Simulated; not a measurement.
Given:

```
MnZnF6
1.0
    2.49932     1.44298     8.83865
   -2.49932     1.44298     8.83865
    0.00000    -2.88597     8.83865
Mn Zn F
2 2 12
Direct
  0.00000   0.00000   0.00000
  0.50000   0.50000   0.50000
  0.75000   0.75000   0.75000
  0.25000   0.25000   0.25000
  0.00524   0.76070   0.35307
  0.50524   0.26070   0.85307
  0.49476   0.73930   0.14693
  0.99476   0.23930   0.64693
  0.35307   0.00524   0.76070
  0.85307   0.50524   0.26070
  0.14693   0.49476   0.73930
  0.64693   0.99476   0.23930
  0.76070   0.35307   0.00524
  0.26070   0.85307   0.50524
  0.73930   0.14693   0.49476
  0.23930   0.64693   0.99476
```

Spin-polarised, with starting moments of sign Mn+ Mn− Zn0 Zn0 F0 F0 F0 F0 F0 F0 F0 F0 F0 F0 F0 F0.

The values are results of PBEsol+U (U_eff on d states: Mn 3.90 eV), PAW, 420 eV (without spin-orbit coupling), not measurements. k-mesh 8×8×8 (Γ-centred); smearing 0.05 eV (Fermi–Dirac).

Task: What is the computed band gap?

Result: 2.69 eV.

Task: What gap character (in this cell's own zone, which can be folded) does the calculation give?

Result: Indirect, L → F.

Other magnetic orders, which the real material may have, were not ruled out. No phonon test of stability was made. A gap here joins edges of opposite spin (a spin-flip gap). The cell was made from MnZnF6 (space group R-3, No. 148; ferromagnetic; a cell from a computed database, its experimental status unchecked) by this change: ↑↓ start, q = (1/2, 1/2, 1/2), 16 atoms. The U values are a database's picks, fitted on other projectors than the ortho-atomic ones used here.
